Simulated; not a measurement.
A periodic model of amorphous germanium (Ge₄₀): The frame is taken from the quench, at a set temperature of 300 K (mean kinetic temperature of the stretch 292 K), run with the CHGNet potential and a short-range wall. The volume is set by the preparation, not predicted. It is a model cell: composition and starting density were chosen by hand, and all elements were melted together. Levels lie close to the Fermi energy in this frame, and no moments were tried. The stretch lasted under a few ps.

```xyz
40
Lattice="9.7858 0.0000 0.0000 0.0000 9.7858 0.0000 0.0000 0.0000 9.7858" Properties=species:S:1:pos:R:3 pbc="T T T"
Ge     6.4617     1.5049     3.5439
Ge     2.8167     8.4194     1.2417
Ge     4.6552     9.6820     9.7390
Ge     0.4849     4.6249     5.4302
Ge     1.2085     0.5491     0.2038
Ge     5.7564     3.9718     4.7849
Ge     4.0307     7.9664     3.4337
Ge     7.2078     6.9161     5.8337
Ge     2.9953     5.5638     2.7147
Ge     7.3324     9.3117     6.8941
Ge     0.4265     6.4880     9.6797
Ge     8.9794     8.7078     0.4275
Ge     6.6125     9.4051     1.5228
Ge     2.3043     3.7623     9.3341
Ge     9.5176     3.7233     3.1191
Ge     9.2788     4.0825     8.8486
Ge     2.9195     7.7793     6.6602
Ge     0.3573     6.7679     7.0176
Ge     2.0243     2.8146     5.2089
Ge     4.8518     2.5583     0.7241
Ge     7.6072     2.3623     1.2969
Ge     1.8891     0.5799     6.9901
Ge     7.2747     6.3275     9.5317
Ge     5.9143     2.4349     6.6590
Ge     4.8793     6.1501     1.2940
Ge     7.5915     7.4597     2.9909
Ge     3.8807     2.0375     8.0464
Ge     3.1111     4.7923     7.2423
Ge     9.6198     2.3129     6.6817
Ge     2.9585     2.8528     2.4016
Ge     4.6548     6.2411     5.3854
Ge     0.4134     6.1967     2.6632
Ge     3.7831     0.6496     3.8192
Ge     7.7190     0.8376     8.8964
Ge     7.1708     4.5316     7.5279
Ge     9.6643     8.8168     3.8080
Ge     8.4155     0.7907     4.9139
Ge     7.1313     5.0661     2.4600
Ge     0.1313     1.2540     2.5604
Ge     5.3903     8.2347     7.9217
```

The numbers are results of PBE, scalar-relativistic without spin-orbit coupling (plane waves to 420 eV, PAW), not measurements. Sampling: one k-point at (1/4, 1/4, 1/4); Fermi-Dirac width 0.05 eV; no spin polarisation. One k-point is coarse where levels lie close to the Fermi energy, as here: forces can move by some tenths of an eV/Å on a denser mesh.

Q: What static pressure (without the ions' kinetic part) does the frame have on this sampling and cutoff?

A: -0.81 GPa

Q: Which atoms bear the largest forces, and how large is the r.m.s. force component?

A: Ge19 (1.91 eV/Å along [0.87, -0.50, -0.07]), Ge6 (1.46 eV/Å along [0.00, 0.27, -0.96]), Ge4 (1.37 eV/Å along [-0.49, 0.81, 0.32]), Ge37 (1.27 eV/Å along [-0.37, 0.50, 0.78]), Ge36 (1.23 eV/Å along [0.76, -0.65, 0.07]), Ge24 (1.18 eV/Å along [0.40, -0.72, 0.57]), Ge40 (1.18 eV/Å along [-0.58, -0.70, -0.42]), Ge14 (1.13 eV/Å along [-0.39, -0.04, 0.92]). The r.m.s. component is 0.50 eV/Å.
